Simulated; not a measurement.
Gap of wurtzite GaP, (11-20) cell, strained to AlP (GaP held in this type, which need not be the stable form; held in plane at the lattice of AlP), on one geometry relaxed at PBE.

Values marked by level come from r2SCAN (plane waves to 500 eV, PAW); HSE06 (plane waves to 420 eV, PAW). Geometries and values that name no level are of the first. No spin–orbit coupling. Its k-point mesh 5×5×8, Fermi–Dirac width 0.01 eV. HSE06 ran on meshes of its own (3×3×5); its edges and gaps are taken over the mesh and over extra points off it, mostly where PBE has its edges.

```tsv
level	gap (eV)
r2SCAN	(withheld)
HSE06	2.05
```

Problem. Complete the blanks.

Solution. 
- r2SCAN, gap (eV): 1.62
